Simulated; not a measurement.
## Point defect Mg_Al in corundum

Computed with PBE, PAW (plane waves to 420 eV). Cell: 120 sites, 2×2×1; final energies on a 2×2×2 Γ-centred mesh. Site at the start: the Al site. Energies of charged states are corrected for periodic images (point charge plus alignment at distant sites). Dielectric constants: PBE linear response of the host. Host gap at this level: 5.85 eV. A cell of this size leaves errors of a few tenths of an eV. The semilocal functional narrows the gap, so deep levels can fall outside it. Spin–orbit coupling is left out. Each state is the lowest found from its start.

Formation energies E_f are given with the Fermi level at the valence-band maximum. Chemical conditions: Al-rich (Δμ(Al) = 0.00 eV, Δμ(Mg) = -0.40 eV, bounded by rock-salt MgO; only phases computed here count, gases as isolated molecules at 0 K); O-rich (Δμ(Al) = -7.45 eV, Δμ(Mg) = -5.37 eV, bounded by rock-salt MgO; only phases computed here count, gases as isolated molecules at 0 K). Reference phases: Al: fcc Al, Mg: hcp Mg.

```tsv
charge	moment (μB)	point group	largest move off a lattice site (Å)	image correction with alignment (eV)	E_f, Al-rich (eV)	E_f, O-rich (eV)
+1†	not spin-polarised	–	0.13	0.08	–	–
0*	fractional	–	0.12	–	–	–
−1	not spin-polarised	C3	0.12	0.17	4.17	1.68
```

* At this level the carrier isn't localised at the defect: at charge 0 holes occupy the valence band. PBE tends to spread out holes that in oxides can localise on a single oxygen next to the acceptor, so this doesn't show that the acceptor is shallow, and no level is given.

† Not settled in this cell, so no level is given: charge +1: a level filled in part, carriers not clearly localised, level within 0.1 eV of a band edge or past it.

Point groups are those of the whole cell at tolerances of 0.03 and 0.1 Å ("near" where only the looser one holds); none is given for unsettled states.

Flagged in the runs: a host whose relaxation on this sampling wasn't shown to rest.

All states together cost roughly 80 core-minutes.
